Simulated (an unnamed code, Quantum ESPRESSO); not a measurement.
An unnamed-code input for a self-consistent single point of AuAl2 (P1, 3 atoms in the cell) (DFT, LDA (PW92), plane waves, PAW files made with PBE):

Unnamed-code input:
```yaml
crystal:
  lattice:
    - [0.00000000, 3.00000000, 3.00000000]
    - [3.00000000, 0.00000000, 3.00000000]
    - [3.00000000, 3.00000000, 0.00000000]
  atoms:
    - { symbol: Al, position_ang: [1.46731500, 1.50067500, 1.50870000] }
    - { symbol: Al, position_ang: [4.49242500, 4.51165800, 4.49159100] }
    - { symbol: Au, position_ang: [0.04026000, -0.01233300, -0.00029100] }
basis:
  ecutwfc: 30.9 Ry
kpoints:
  mp_grid: { grid: [8, 8, 8] }
hamiltonian:
  xc: lda
  pseudopotentials: { paw: { folder: ./paw }, kind: paw }
scf:
  occupations: { method: gaussian, width: 0.0073 Ry }
output:
  forces: true
  eigenvalues: true
  stress: true
```

**Question.** Write the same calculation as an input for Quantum ESPRESSO.

**Answer.** One input that does it (others would too):

```fortran
&CONTROL
   calculation = 'scf'
   prefix = 'AuAl2'
   outdir = './tmp'
   pseudo_dir = './'
   tprnfor = .true.
   tstress = .true.
/
&SYSTEM
   ibrav = 0
   celldm(1) = 8.017428944
   nat = 3
   ntyp = 2
   ecutwfc = 40
   ecutrho = 320
   occupations = 'smearing'
   smearing = 'gaussian'
   degauss = 0.0073499
/
&ELECTRONS
   conv_thr = 1.0d-10
/
ATOMIC_SPECIES
Al    26.9815  al_lda_v1.uspp.F.UPF
Au   196.9666  au_lda_v1.uspp.F.UPF
CELL_PARAMETERS {alat}
   0.000000000     0.707106781     0.707106781
   0.707106781     0.000000000     0.707106781
   0.707106781     0.707106781     0.000000000
ATOMIC_POSITIONS {angstrom}
Al    1.467315000    1.500675000    1.508700000
Al    4.492425000    4.511658000    4.491591000
Au    0.040260000   -0.012333000   -0.000291000
K_POINTS {automatic}
8 8 8  0 0 0
```

Basis settings and potentials, where a program has them, do not carry over. This input uses DFT, LDA (PZ), plane waves, GBRV 1.5 ultrasoft (LDA) pseudopotentials. LDA parametrisations can differ slightly between programs. The width in Ry is rounded to four decimals.

The starting cell has typed, rounded lattice constants, without a prior relaxation at this level. Its atoms were displaced at random from the sites of space group no. 225.
